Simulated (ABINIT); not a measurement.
## One base run on KTl₂GaF₆ (Fm-3m, 10 atoms in the cell) and variants with one or two settings moved

```cif
data_F6GaKTl2
_chemical_formula_sum 'K1 Tl2 Ga1 F6'
_space_group_name_H-M_alt 'P 1'
_space_group_IT_number 1
_cell_length_a 6.32629
_cell_length_b 6.32629
_cell_length_c 6.32629
_cell_angle_alpha 60.000
_cell_angle_beta 60.000
_cell_angle_gamma 60.000
loop_
_space_group_symop_operation_xyz
  'x, y, z'
loop_
_atom_site_label
_atom_site_type_symbol
_atom_site_fract_x
_atom_site_fract_y
_atom_site_fract_z
_atom_site_occupancy
K1 K 0.50000 0.50000 0.50000 1
Tl1 Tl 0.25000 0.25000 0.25000 1
Tl2 Tl 0.75000 0.75000 0.75000 1
Ga1 Ga 0.00000 0.00000 0.00000 1
F1 F 0.78459 0.21541 0.21541 1
F2 F 0.21541 0.78459 0.78459 1
F3 F 0.21541 0.78459 0.21541 1
F4 F 0.78459 0.21541 0.78459 1
F5 F 0.21541 0.21541 0.78459 1
F6 F 0.78459 0.78459 0.21541 1
```

Base run A: PBEsol, norm-conserving pseudopotentials (PseudoDojo nc-sr-04 PBEsol standard) run with ABINIT, self-consistent single point.

Its settings: pseudos = [K.upf, Tl.upf, Ga.upf, F.upf]; ecut = 84 Ry; ixc = -116133; occopt = 1; ngkpt = 3 3 3; nshiftk = 1; shiftk = 0 0 0; potentials = PseudoDojo nc-sr-04 PBEsol standard; nband = 49; kptopt = 1; nstep = 50; toldfe = 1e-09 Ha; diemac = 4.

The starting cell comes from a database of computed structures (which also holds hypothetical and non-ambient phases and stackings), without a prior relaxation at this level. Spin-orbit coupling is off.

ΔF is the free energy per atom less that of run A. 

Run A gave: pressure (GPa) -2.80; largest force (eV/Å) 0.210; gap on the mesh (eV) 5.082.

Runs:
- B: ecut: 84 Ry → 34 Ry
- C: ecut: 84 Ry → 50 Ry
- D: boxcutmin: default → 1.7321
- E: ecutsm: default → 0.1 Ha
- F: nline: default → 6
- G: diemac: 4 → 30

What does run B change against A?

The free energy rises by 14.0 eV/atom, the pressure goes from -2.80 to -346.7 GPa, the largest force goes from 0.210 to 0.101 eV/Å and the gap on the mesh goes from 5.082 to 4.927 eV.

What does run C change against A?

The free energy rises by 1.31 eV/atom, the pressure goes from -2.80 to -72.12 GPa, the largest force goes from 0.210 to 0.486 eV/Å and the gap on the mesh moves little (5.082 to 5.078 eV).

| run | ΔF (meV/atom) | pressure (GPa) | largest force (eV/Å) | gap on the mesh (eV) |
|---|---|---|---|---|
| A | 0.00 | -2.80 | 0.210 | 5.082 |
| B | 14034.3 | -346.66 | 0.101 | 4.927 |
| C | 1309.8 | -72.12 | 0.486 | 5.078 |
| D | 0.00 | -2.80 | 0.210 | 5.082 |
| E | 0.00 | -2.80 | 0.210 | 5.082 |
| F | 0.00 | -2.80 | 0.210 | 5.082 |
| G | 0.00 | -2.80 | 0.210 | 5.082 |
